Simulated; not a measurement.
Consider this model of amorphous titania (Ti16O32).

```xyz
48
Lattice="8.2146 0.0000 0.0000 0.0000 8.2146 0.0000 0.0000 0.0000 8.2146" Properties=species:S:1:pos:R:3 pbc="T T T"
Ti     3.6536     7.9409     5.4350
Ti     1.4525     0.1767     0.0255
Ti     2.3047     5.3294     6.7820
Ti     0.5641     4.6644     4.0299
Ti     2.7204     6.5757     2.0010
Ti     8.0858     2.0115     2.9440
Ti     1.7951     2.0369     5.8951
Ti     4.4661     2.4564     7.3575
Ti     5.2204     3.9897     2.2347
Ti     1.9885     3.1717     0.9364
Ti     7.2779     3.4795     7.3094
Ti     4.7611     0.9267     1.7114
Ti     5.7859     5.7687     5.1275
Ti     6.8210     0.4793     6.8789
Ti     7.1387     6.8489     1.9793
Ti     0.7930     7.5935     4.3727
O      0.8017     1.7004     1.2742
O      5.8462     3.4086     0.1846
O      2.9314     0.1203     1.3913
O      7.8368     7.8796     5.7241
O      1.7958     3.7666     5.4419
O      0.1297     1.7379     6.9820
O      3.8086     5.9996     6.0040
O      2.9600     7.4616     3.8343
O      3.3460     3.9998     7.6172
O      3.7592     5.1612     1.7921
O      0.7374     4.0808     8.0393
O      1.2968     3.6078     2.6471
O      5.0982     4.4945     3.9807
O      1.9723     6.4817     0.1286
O      3.7972     2.6110     1.7012
O      1.1827     5.9546     5.3105
O      6.6228     5.1411     1.7201
O      1.2628     1.3036     4.2937
O      2.5360     1.7803     7.7923
O      6.7364     4.9737     6.3978
O      5.1357     0.7917     8.1534
O      6.1692     2.1094     2.4121
O      5.4735     7.6981     5.6764
O      7.8236     0.1512     3.0564
O      3.7056     1.6651     5.6467
O      5.4529     7.5390     2.2839
O      1.0022     6.2516     2.6644
O      6.0738     2.1962     6.3027
O      7.6233     3.3104     4.2519
O      2.0307     8.0819     6.3980
O      7.2400     6.0816     3.9851
O      7.7167     7.7648     0.2795
```

Calculation: PBE, scalar-relativistic without spin-orbit coupling (plane waves to 420 eV, PAW).

A CHGNet melt-quench gave the starting glass, which DFT then relaxed. O atoms were pushed apart under 1.9 Å during the dynamics, to hinder bonds among them. It is a model cell: composition and starting density were chosen by hand, and all elements were melted together. No dispersion term was used. Its density started from a set value of 3.83 and ended at 3.83 g/cm³. The simulated quench (nominally 2000 K/ps over its main leg) is rapid and tends to freeze in more defects than a deposited or slowly cooled glass has. A cell of this size samples the disorder only roughly. The volume was held where the preparation left it, at a PBE pressure of 2.6 GPa. Stress components on the final sampling reach 5.2 GPa. On a 2×2×2 Γ-centred mesh force components of up to 0.17 eV/Å stay, since the relaxation ran on the zone centre alone.

Bonds are counted up to Ti-Ti 3.12 Å, Ti-O 2.52 Å, O-O 1.58 Å. Two cations that share two anions don't count as bonded, nor two that share one unless they lie closer than Ti-Ti 3.04 Å.

Question: Give the coordination numbers, mean bond lengths and angles.

Answer: 
| Quantity | Result |
|---|---|
| Mean coordination of Ti by anions | 5.88 (5 with 5, 9 with 6, 1 with 7, 1 with 8); 2 close contacts or bonds to cations besides |
| Mean coordination of O | 2.94 (7 with 2, 20 with 3, 5 with 4) |
| Mean Ti-O bond | 1.991 Å (spread 0.145 Å, 94 counted) |
| Mean Ti-Ti close contact | 3.004 Å (spread 0.000 Å, 1 counted) |
| Bond angle at Ti | mean 102.3°, spread 28.4° |
| Bond angle at O | mean 115.7°, spread 19.7° |

Question: List the pairs of like atoms that count as bonded by the rules above.

Answer: Ti8-Ti12 (3.00 Å).

Question: What Bader charges do the atoms carry, from a run on the zone centre alone?

Answer: Means (range): Ti +2.22 e (+2.18 to +2.26), O -1.11 e (-1.19 to -0.97).
```csv
atom,charge (e)
Ti1,+2.18
Ti2,+2.23
Ti3,+2.25
Ti4,+2.21
Ti5,+2.20
Ti6,+2.24
Ti7,+2.21
Ti8,+2.22
Ti9,+2.26
Ti10,+2.24
Ti11,+2.20
Ti12,+2.22
Ti13,+2.22
Ti14,+2.22
Ti15,+2.24
Ti16,+2.22
O17,-1.10
O18,-1.08
O19,-1.12
O20,-0.97
O21,-1.11
O22,-1.18
O23,-1.12
O24,-1.15
O25,-1.11
O26,-1.07
O27,-1.15
O28,-1.13
O29,-1.02
O30,-1.14
O31,-1.16
O32,-1.11
O33,-1.04
O34,-1.11
O35,-1.15
O36,-1.04
O37,-1.13
O38,-1.16
O39,-1.14
O40,-1.10
O41,-1.12
O42,-1.08
O43,-1.19
O44,-1.07
O45,-1.04
O46,-1.15
O47,-1.13
O48,-1.19
```
